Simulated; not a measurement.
The parent structure is Ge in the diamond structure (space group Fd-3m, No. 227; a = 5.676 Å).

Calculations: PBEsol/PAW, without spin-orbit coupling.

Base values:

```
Quantity                          Value
-----------------------------  --------
Shortest interatomic distance  245.8 pm
```

Modification: cell and atoms relaxed at a pressure of 1.5 GPa.

Q: Predict the new valley order.

A: The valley order (the lowest conduction-band minima on the path, energy above the VBM, named in the base's zone) amounts to Γ 0.09 eV; L along ⟨111⟩ 0.15 eV; a point along ⟨100⟩, about 0.9 Å⁻¹ from Γ 0.46 eV.

Q: What does the calculation give for the shortest interatomic distance after the change?

A: The shortest interatomic distance decreases by 1.75 pm to 244.0 pm.

The levels and masses belong to the bands next to the band gap. Load acts through the strain it causes; cell and atoms are relaxed under it. Stability against distortions was not tested.
